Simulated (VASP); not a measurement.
## BAs: energy against volume

BAs (zinc blende, F-43m, 13.631 Å³/atom and stress up to 0.01 GPa in the relaxed cell, cube axes along x, y and z) under an equal strain ε along all three axes. PBEsol in VASP (plane waves, PAW), 600 eV, 12×12×12 Γ-centred mesh, Gaussian smearing 0.05 eV; ions are relaxed, or left where forces stay under 0.02 eV/Å, within the symmetry of each cell.

Here V stands for volume and E for E less E0.

```
volume (Å³/atom)  E less E0 (meV/atom)  pressure (GPa)
----------------  --------------------  --------------
12.830                           23.12            9.66
13.027                           12.84            7.01
13.227                            5.64            4.52
13.428                            1.41            2.18
13.631                            0.00            0.00
13.837                            1.29           -2.04
14.044                            5.15           -3.95
14.254                           11.46           -5.74
14.466                           20.11           -7.40
14.895                               ?               ?
```

Fit E of the 9 rows that show it with the third-order Birch-Murnaghan form, a cubic in V^(-2/3). With u = V^(-2/3) - 0.175, the rows have u = 0.007466, 0.005622, 0.003797, 0.002008, 0.000246, -0.001498, -0.003207, -0.004898, -0.006564. Least squares gives E = 0.026 - 191.53·u + 438400·u² + 209855·u³. Residuals (row less fit): 0.000, -0.003, 0.009, -0.001, -0.005, -0.006, 0.008, 0.003, -0.003; standard error 0.007 (degrees of freedom: 5). Its minimum lies at u = 0.000218, so V0 = (0.175218)^(-3/2) = 13.63. There d²E/du² = 877100 and d³E/du³ = 1259000, so B0 = (4/9) × 13.63^(-7/3) × 877100 × 0.160218 = 141 GPa (the last factor turns the table's units into GPa).

Q: Estimate the missing E (V = 14.895); what did the run itself give?

A: u = -0.009814, so E = 0.026 - 191.53 × (-0.009814) + 438400 × (-0.009814)² + 209855 × (-0.009814)³ = 43.932 meV/atom. The calculation gives 43.99 meV/atom, 0.058 meV/atom above the prediction (0.1 % of the range of E in the table). The row lies outside the fitted rows, so this is an extrapolation. From the scatter of the fitted rows alone, a prediction at this place has a standard error of 0.028 meV/atom, so the miss is 2.1 times that.

Other structures, which can take over under pressure, weren't tried. The same form fitted to the pressure column gives B0' = 4.1. Rows are the converged runs of the series near zero and its far end; series whose fitted rows scatter by over a few per cent of the range, as at a crossing or softening among them, aren't shown in this form.
